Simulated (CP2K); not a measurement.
# Several settings converged on Pd (Fm-3m, 1 atom in the cell)

```yaml
crystal:
  lattice:
    - [2.75890, 0.00000, 0.00000]
    - [1.37945, 2.38928, 0.00000]
    - [1.37945, 0.79643, 2.25263]
  atoms:
    - { symbol: Pd, position: [0.00000, 0.00000, 0.00000] }
```

Base method: PBE, GPW, DZVP-MOLOPT-SR-GTH basis, GTH-PBE potentials (GTH_POTENTIALS) run with CP2K 2026.2.

Base settings: CUTOFF = 500 Ry; REL_CUTOFF = 60 Ry; SMEAR/METHOD = FERMI_DIRAC; ELECTRONIC_TEMPERATURE = 1160.45 K; KPOINTS/SCHEME = MONKHORST-PACK 5 5 5; XC_FUNCTIONAL = PBE; Pd/BASIS_SET = DZVP-MOLOPT-SR-GTH-q18; Pd/POTENTIAL = GTH-PBE-q18; METHOD = GPW; EPS_DEFAULT = 1e-11.

Core times come from one kind of shared machine, to one figure; runs under 30 s give none.

**The setting basis**

Level: DFT PBE, GPW, GTH-PBE potentials (from GTH_POTENTIALS for the MOLOPT-SR sets, from POTENTIAL_UZH for the MOLOPT-PBE sets).

Moved along: Pd/BASIS_SET.

The second cell is the first with its lattice scaled by 0.98.

The mesh stays at the base's, so the ladder's end is converged at best in this setting alone.

The sets are ordered by size and need not be nested. They alternate between two families, MOLOPT-SR and MOLOPT-PBE, so a step from one row to the next also changes the family and the potential file.

Only quantities that move along the ladder and can be compared are tabulated.

| basis (functions) | energy of the compressed cell less the first (meV/atom) | pressure (GPa) | core time / last (rough) |
|---|---|---|---|
| DZVP-MOLOPT-SR-GTH-q18 (25) | 97.15 | 10.58 | 0.3 |
| DZVP-MOLOPT-PBE-GTH-q18 (26) | 97.81 | 10.56 | 0.7 |
| TZVP-MOLOPT-SR-GTH-q18 (34) | 92.87 | 9.88 | 0.4 |
| TZVP-MOLOPT-PBE-GTH-q18 (35) | 98.13 | 10.71 | 0.8 |
| TZV2P-MOLOPT-SR-GTH-q18 (41) | 92.68 | 9.87 | 0.4 |
| TZV2P-MOLOPT-PBE-GTH-q18 (42) | 97.94 | 10.68 | 1 |

Coarsest basis (functions) that holds the pressure within 0.5 GPa: not settled: the last two steps, which are of different families, differ by about 0.8 GPa, over half the tolerance, so the ladder does not show it.

Coarsest basis (functions) that holds the energy of the compressed cell less the first within 2 meV/atom: not settled: the last two steps, which are of different families, differ by 5.3 meV/atom, over half the tolerance, so the ladder does not show it.

**The setting rel cutoff**

The mesh stays at the base's, so the ladder's end is converged at best in this setting alone.

Only quantities that move along the ladder and can be compared are tabulated.

```csv
REL_CUTOFF,free energy less the last step's (meV/atom),pressure (GPa),core time / last (rough)
10 Ry,-317.28,28.49,–
20 Ry,13.31,10.02,0.4
30 Ry,-0.01,10.58,0.5
50 Ry,0.00,10.58,0.6
60 Ry,0.00,10.58,0.7
100 Ry,0.00,10.58,1
```

Coarsest REL_CUTOFF that holds the pressure within 0.2 GPa of the last step, with all finer ones: 30 Ry; the step before is off by 0.56 GPa.

Coarsest REL_CUTOFF that holds the free energy within 2 meV/atom of the last step, with all finer ones: 30 Ry; the step before is off by 13 meV/atom.

On the base run: the starting cell has typed, rounded lattice constants, without a prior relaxation at this level. Its lattice was rescaled by up to half a per cent. Spin polarisation is off. Values carry the incompleteness of an atom-centred basis. In the base run, with a pressure of about 11 GPa the cell is away from its equilibrium volume at this level. Without a gap this mesh is coarse (it stands for a supercell whose shortest vector is 14 Å).
